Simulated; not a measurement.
Data:

```xyz
16
Lattice="5.3169 0.0000 0.0374 0.0000 5.2772 0.0000 -0.1479 0.0000 7.7391" Properties=species:S:1:pos:R:3 pbc="T T T"
W      3.8652     1.4197     5.5889
W      1.3037     3.8574     2.1876
W      1.2298     4.0583     6.0571
W      3.9392     1.2188     1.7193
O      2.4651     0.1385     1.7849
O      2.7039     5.1386     5.9915
O      2.7778     2.7771     2.1220
O      2.3912     2.5000     5.6545
O      1.3348     3.7413     0.0564
O      3.8341     1.5359     7.7201
O      3.9081     1.1027     3.8505
O      1.2609     4.1745     3.9259
O      0.0070     0.1303     5.9713
O      5.1619     5.1469     1.8052
O      5.0880     2.7689     5.6747
O      0.0810     2.5083     2.1017
```

Level of theory: PBEsol, rigid bands (plane waves, PAW, scalar-relativistic). How the cell was made: cell and atoms relaxed with PBEsol.

Q: What conductivity effective mass do dilute electrons have at 300 K?

A: 0.61 (x), 0.38 (y), 7.5 (z) mₑ.

Q: And the band gap?

A: 1.66 eV at this level; semilocal functionals usually fall short of the measured gap.

Rigid bands, one relaxation time for all states, no polarons. Spin-orbit coupling is left out; it acts mostly on the W 5d states, which form the conduction band, so it can change the electron mass and the gap.
